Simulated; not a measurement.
Subject: the strain energy of Ge, cell A over cell B. The value is E(A) − E(B), in meV per atom.

A: Ge (Imma), 4 atoms in the cell, strained: lattice held at the given values; this is a structure built by hand that this text hasn't matched to a measured one, k-point mesh 6×8×7 on the run's own vectors.
```yaml
crystal:
  lattice:
    - [5.09800, 0.00000, 0.00000]
    - [0.00000, 3.60483, 0.00000]
    - [0.00000, 0.00000, 4.44029]
  atoms:
    - { symbol: Ge, position: [0.97197, 0.00000, 0.00000] }
    - { symbol: Ge, position: [0.27803, 0.50000, 0.00000] }
    - { symbol: Ge, position: [0.47197, 0.50000, 0.50000] }
    - { symbol: Ge, position: [0.77803, 0.00000, 0.50000] }
```

B: Ge (diamond, Fd-3m), 2 atoms in the cell, k-point mesh 10×10×10 on the run's own vectors.
```
Ge
1.0
    0.00000     2.87995     2.87995
    2.87995     0.00000     2.87995
    2.87995     2.87995     0.00000
Ge
2
Cartesian
  2.87995   2.87995   2.87995
  4.31992   4.31992   4.31992
```

Plane-wave PAW calculations with the program, its default PAW set, cutoff 420 eV, 500 eV for r2SCAN. The structures are at rest with PBE, within the held lattices; other levels are single points on them. Neutral cells; Fermi-Dirac smearing of at most 0.05 eV in the solids, energies taken to zero width. The lattices are those relaxed with PBE or held as stated, so at other levels the solids can be strained, which adds to the spread. A dispersion term (D3(BJ), or D4 for r2SCAN) was computed beside these levels and is taken off wherever the name lacks it. Nuclei at rest; no vibrational terms. No phonons were computed, so the higher form may be unstable once its symmetry is let go.

**Question.** What value does r2SCAN give?

**Answer.** 247 meV/atom for A less B, so Ge (diamond, Fd-3m) (B) lies lower.

**Question.** What do the other levels give, and how wide is the spread?

**Answer.** 
```tsv
Method	value (meV/atom)	less r2SCAN
PBE	264	17
```

The levels shown span 17 meV/atom, from r2SCAN (247) to PBE (264).
